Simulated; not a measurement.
A computed series for CsPbBr3: response to strain

The parent structure is CsPbBr3 in the cubic perovskite structure (space group Pm-3m, No. 221; a = 6.003 Å). Axes: x, y, z lie along the cube axes.

Strains are applied to the cell and any free atomic positions relax; under biaxial strain the out-of-plane vector relaxes too.

Method: PBE (plane waves to 420 eV, PAW, no SOC).

Candidates:
(a) biaxial strain −1.00 %, plane normal [111], relaxed out of plane
(b) biaxial strain −0.50 %, plane normal [111], relaxed out of plane
(c) biaxial strain −2.00 %, plane normal [111], relaxed out of plane
(d) biaxial strain −2.50 %, plane normal [111], relaxed out of plane

### Question
Order them by out-of-plane strain, lowest first.

### Answer
(b) biaxial strain −0.50 %, plane normal [111], relaxed out of plane (+0.65 %), (a) biaxial strain −1.00 %, plane normal [111], relaxed out of plane (+1.30 %), (c) biaxial strain −2.00 %, plane normal [111], relaxed out of plane (+2.62 %), (d) biaxial strain −2.50 %, plane normal [111], relaxed out of plane (+3.34 %)

Whether these cells are dynamically stable was not tested. Many cubic perovskites are stable only at high temperature; tilts and polar distortions were not tested. This is not the structure that CsPbBr3 has at room temperature and ambient pressure.

The program is a code for electronic structure.
